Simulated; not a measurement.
**Point defect B on the C site + 1 H in diamond**

These are PBE, PAW (plane waves to 420 eV) values and carry that method's errors. Cell and caveats: 216-site cell; 2×2×2 shifted k-points; start: the C site; H antibonding at the neighbour; finite-size errors of tenths of an eV.

Neighbours after relaxation, in Å: of the B atom: C 1.56, C 1.58, C 1.58, C 1.59; of the H atom: C 1.15, C 1.18, C 1.58, C 1.85, C 1.86.

Formation energies E_f are those of the neutral cell. Chemical conditions: impurity bounded by its compound with the host (Δμ(C) = 0.14 eV, Δμ(B) = -0.16 eV, Δμ(H) = -0.35 eV, bounded by B4C (Cm), CH4 molecule; only phases computed here count, gases as isolated molecules at 0 K). Reference phases: B: alpha boron, C: graphite, H: H2 molecule in a box.

The name describes the start; the neighbours show where the atoms ended.

| charge | moment (μB) | point group | largest move off a lattice site (Å) | E_f, impurity bounded by its compound with the host (eV) |
|---|---|---|---|---|
| 0 | not spin-polarised | Cs | 0.17 | 4.69 |

Point groups are those of the whole cell at tolerances of 0.03 and 0.1 Å ("near" where only the looser one holds); none is given for unsettled states.

Not the lowest form: the same atoms on another site or from another start ended lower, by 1.25 eV at charge 0.
